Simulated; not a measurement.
Consider ZrO2 in the fluorite structure (space group Fm-3m, No. 225; a = 5.089 Å).

The other end (x = 1) is HfO2 in the fluorite structure (space group Fm-3m, No. 225): 10.79 Å³/atom, gap 4.30 eV; this end may not be an ambient phase.

Computed with r2SCAN (PAW; 500 eV plane waves; without spin-orbit coupling).

Hf replaces a fraction x of Zr; each row is one arrangement (x, atoms in the cell, starting space group or random), fully relaxed.

One change was made to it. Results:

```json
[
 {"quantity": "band gap", "base": "3.89 eV", "after": "3.94 eV"},
 {"quantity": "mean first-shell distances", "base": "–", "after": "Zr–O 2.201 Å (end compound 2.204 Å), Hf–O 2.191 Å (end compound 2.190 Å)"},
 {"quantity": "volume per atom", "base": "10.98 Å³", "after": "10.84 Å³"}
]
```

**Question.** Which of these changes matches the shifts?
A) x(Hf) = 0.333, 9 atoms, I4/mmm
B) x(Hf) = 0.5, 12 atoms, I4_1/amd
C) x(Hf) = 0.667, 9 atoms, P-3m1
D) x(Hf) = 0.75, 12 atoms, Pmmm
E) x(Hf) = 0.25, 12 atoms, Pmmm

**Answer.** D, x(Hf) = 0.75, 12 atoms, Pmmm. For comparison, the mean first-shell distances in the other runs: x(Hf) = 0.5, 12 atoms, I4_1/amd gives Zr–O 2.202 Å (end compound 2.204 Å), Hf–O 2.192 Å (end compound 2.190 Å); x(Hf) = 0.667, 9 atoms, P-3m1 gives Zr–O 2.201 Å (end compound 2.204 Å), Hf–O 2.192 Å (end compound 2.190 Å); x(Hf) = 0.25, 12 atoms, Pmmm gives Zr–O 2.203 Å (end compound 2.204 Å), Hf–O 2.193 Å (end compound 2.190 Å); x(Hf) = 0.333, 9 atoms, I4/mmm gives Zr–O 2.202 Å (end compound 2.204 Å), Hf–O 2.194 Å (end compound 2.190 Å).

These are small ordered cells, not random alloys; other orderings at the same x differ. With Hf present, leaving out spin-orbit coupling can change the band edges. Stability against distortions was not tested. This is not the structure that ZrO2 has at room temperature and ambient pressure. This is not the structure that HfO2 has at room temperature and ambient pressure.
